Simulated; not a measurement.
Consider NaNbO3 in the cubic perovskite structure (space group Pm-3m, No. 221; a = 3.9483 Å; a model cell). Axes: x, y, z lie along the cube axes.

Computed with DFT with r2SCAN, PAW potentials and a 500 eV plane-wave cutoff, no SOC.

For the base:

```
Quantity                         Value
-----------------------------  -------
Smallest direct gap            2.88 eV
Shortest interatomic distance  1.974 Å
```

One thing is altered: a pure shear with ε_xz = ε_zx = 0.0069; the atoms relax in the strained cell.

Estimate the effect on the energy relative to the base, smallest direct gap, stress and shortest interatomic distance.

The energy increases by 0.6 meV/atom; the smallest direct gap shrinks by 0.036 eV (2.88 eV → 2.85 eV); the stress (xx, yy, zz, yz, xz, xy; compression positive) comes out as (0.00, 0.01, 0.00, 0.00, -1.10, 0.00) GPa; the shortest interatomic distance remains 1.974 Å.

Whether these cells are dynamically stable was not tested. Many cubic perovskites are stable only at high temperature; tilts and polar distortions were not tested.
